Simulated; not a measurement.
NaF, response to strain

Start from NaF in the rock salt structure (space group Fm-3m, No. 225; a = 4.6291 Å). Axes: x, y, z lie along the cube axes.

Strains are applied to the cell and any free atomic positions relax; under biaxial strain the out-of-plane vector relaxes too.

Computed with PBEsol, no SOC.

Notes on the quantities. energy relative to the base: free energy F.

| biaxial strain, plane normal [001], relaxed out of plane (%) | energy relative to the base (meV/atom) |
|---|---|
| 0 | 0.0 |
| 0.5 | 0.2 |
| 1 | 0.9 |
| 1.5 | 1.9 |
| 2 | 3.3 |
| 2.5 | ? |
| 3 | 7.0 |

Question: Fit ΔE = Aε² + Bε³ (ε in %) to the rows shown and predict the withheld row.

Answer: Least squares on the printed values gives A = 0.920 and B = -0.048 meV/atom (largest residual 0.0 meV/atom); this predicts 5.0 meV/atom, and the run gives 5.0 meV/atom, in agreement.

No phonon test of stability was made.
